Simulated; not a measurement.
Consider NaF in the rock salt structure (space group Fm-3m, No. 225).

```yaml
crystal:
  lattice:
    - [0.00000, 2.35059, 2.35059]
    - [2.35059, 0.00000, 2.35059]
    - [2.35059, 2.35059, 0.00000]
  atoms:
    - { symbol: Na, position: [0.00000, 0.00000, 0.00000] }
    - { symbol: F, position: [0.50000, 0.50000, 0.50000] }
```

Cartesian axes are those of the cell as printed.

Level of theory: PBE/PAW, spin-orbit coupling left out.

Strains are applied to the cell and any free atomic positions relax; under biaxial strain the out-of-plane vector relaxes too.

One change was made to it. Results:

| quantity | base | after |
|---|---|---|
| band gap | 6.09 eV | 6.05 eV |
| electron mass | 0.56 mₑ (at Γ) | 0.57 mₑ (at Γ) |

Task: Which change produced these results?
A. biaxial strain +2.00 %, plane normal [001], relaxed out of plane
B. biaxial strain +1.50 %, plane normal [001], relaxed out of plane
C. biaxial strain +0.50 %, plane normal [001], relaxed out of plane

Result: C, biaxial strain +0.50 %, plane normal [001], relaxed out of plane. For comparison, the band gap in the other runs: biaxial strain +2.00 %, plane normal [001], relaxed out of plane gives 5.93 eV; biaxial strain +1.50 %, plane normal [001], relaxed out of plane gives 5.97 eV.

Masses are band curvatures over ±0.01 Å⁻¹ around the edge. Whether these cells are dynamically stable was not tested.
